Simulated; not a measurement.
## Carrier doping in ZnSe

The reference is ZnSe in the zinc blende structure (space group F-43m, No. 216; a = 5.733 Å).

Carriers are added at fixed cell with a uniform background; the Fermi–Dirac width is that of 300 K.

Calculations: Kohn–Sham DFT with the PBE functional, run with PAW and 420 eV plane waves, no spin-orbit coupling.

Notes on the quantities. Fermi level from band edge: Fermi level relative to the doped band's edge (positive inside the band; to 0.05 eV).

```json
[
 {"variant": "undoped", "gap between the host's bands": "1.15 eV", "Fermi level from band edge": "–"},
 {"variant": "electrons 1.0×10^21 cm⁻³", "gap between the host's bands": "1.13 eV", "Fermi level from band edge": "+1.35 eV"},
 {"variant": "electrons 2.0×10^21 cm⁻³", "gap between the host's bands": "1.12 eV", "Fermi level from band edge": "+1.55 eV"},
 {"variant": "electrons 5.0×10^21 cm⁻³", "gap between the host's bands": "1.07 eV", "Fermi level from band edge": "+1.85 eV"},
 {"variant": "electrons 1.0×10^22 cm⁻³", "gap between the host's bands": "1.00 eV", "Fermi level from band edge": "+2.20 eV"},
 {"variant": "holes 1.0×10^21 cm⁻³", "gap between the host's bands": "1.18 eV", "Fermi level from band edge": "+0.15 eV"},
 {"variant": "holes 2.0×10^21 cm⁻³", "gap between the host's bands": "1.21 eV", "Fermi level from band edge": "+0.25 eV"},
 {"variant": "holes 5.0×10^21 cm⁻³", "gap between the host's bands": "1.29 eV", "Fermi level from band edge": "+0.45 eV"},
 {"variant": "holes 1.0×10^22 cm⁻³", "gap between the host's bands": "1.42 eV", "Fermi level from band edge": "+0.65 eV"}
]
```

Charged cell with a jellium background: band edges are those of the host's band count, energies are not comparable with the neutral cell, and many-body gap narrowing is missing. No symmetry-breaking start was tried, so stability is untested.
